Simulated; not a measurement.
Results of PBE0 (PAW) for cubic perovskite TlCdF3.

Settings: plane-wave cutoff 460 eV, 6×6×6 k mesh, Fermi–Dirac smearing 0.01 eV, scalar-relativistic PAW data made under PBE.

Properties against volume:

| V (Å³/atom) | P (GPa) | direct gap at Γ (eV) | smallest gap on the k mesh (eV) |
|---|---|---|---|
| 16.668 | 3.68 | 9.961 | 6.117 |
| 17.107 | 1.73 | 9.666 | 6.143 |
| 17.725 | -0.57 | 9.276 | 6.174 |
| 17.984 | -1.40 | 9.121 | 6.185 |
| 18.423 | -2.65 | 8.868 | 6.201 |

The fundamental gap (6.17 eV at the equilibrium volume, on the SCF mesh) lies elsewhere than Γ–Γ.

Spin–orbit coupling is not included; with these elements it can move the gap by several tenths of an eV or more.
